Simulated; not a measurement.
Take a 12-atom supercell of Pd in the fcc (Cu type) structure (space group Fm-3m, No. 225) at its relaxed geometry as the base.

```
Pd
1.0
    0.00000     3.94259     3.94259
    3.94259    -3.94259     3.94259
    3.94259     3.94259     0.00000
Pd
12
Direct
  0.00000   0.00000   0.00000
  0.00000   0.00000   0.50000
  0.16667   0.33333   0.16667
  0.16667   0.33333   0.66667
  0.33333   0.66667   0.33333
  0.33333   0.66667   0.83333
  0.50000   0.00000   0.00000
  0.50000   0.00000   0.50000
  0.66667   0.33333   0.16667
  0.66667   0.33333   0.66667
  0.83333   0.66667   0.33333
  0.83333   0.66667   0.83333
```

Computed with PBE, PAW, 420 eV (no SOC), earlier PAW set.

For the base:

| Quantity | Value |
|---|---|
| Pressure | 0.1 GPa |
| Mean distance from the defect site to its nearest host atoms | 2.79 Å |

Perturbation: a neutral Ni on a Pd site, atoms relaxed at fixed cell, starting from a slightly rattled geometry.

Problem. What does the calculation give for the largest displacement of a host atom from its site in the perfect cell after the change?

Solution. The largest displacement of a host atom from its site in the perfect cell is 0.04 Å.

Problem. How does this affect the pressure?

Solution. The pressure decreases by 3.0 GPa (0.1 GPa → -2.9 GPa).

Problem. How does this affect the mean distance from the defect site to its nearest host atoms?

Solution. The mean distance from the defect site to its nearest host atoms falls by 0.024 Å, from 2.79 Å to 2.76 Å.

The magnetic state is the one reached from the starting moments; the real material's order can differ, and small cells can't hold many antiferromagnetic ones. In so small a cell the defect repeats every few ångströms: this is an ordered compound, not a dilute defect. Spin-polarised in the final run: Ni on a Pd site; the other runs are not. The defect cell is spin-polarised and ends with 4.8 μB, a fractional moment that hangs on the mesh and smearing.
